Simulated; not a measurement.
GaAs in the zinc blende type, held in plane at the (110) lattices named and relaxed along the normal. Left out are strains over 5 % and unequal in-plane strains.

Methods: PBE (plane waves to 420 eV, PAW); r2SCAN (plane waves to 500 eV, PAW); PBE with spin-orbit coupling (plane waves to 420 eV, PAW); HSE06 (plane waves to 420 eV, PAW); HSE06 with spin-orbit coupling (plane waves to 420 eV, PAW). Geometries and values that name no level are of the first. Values not marked SOC have no spin–orbit coupling. HSE06 ran on meshes of its own (5×4×5, 4×3×4); its edges and gaps are taken over the mesh and over extra points off it, mostly where PBE has its edges.

```csv
in-plane lattice of,in-plane strain (%),strain along the normal (%)
Si,-4.770,3.09
GaP,-4.160,2.59
AlP,-4.130,2.56
GaAs -2 %,-1.970,1.11
BeTe,-1.420,0.75
AlAs,-0.2800,0.16
InP -2 %,1.670,-0.73
InP,3.740,withheld
HgS,4.300,-1.68
MgSe,4.340,-1.73
```

Fit y = a + b x to the rows shown by least squares, with x the second column and y the third, and predict the withheld row.

The fit gives a = 0.311 and b = -0.517, with a root-mean-square miss of 0.230 on the rows shown. At x = 3.740 it predicts -1.62; the run gives -1.51, a miss of -0.11.
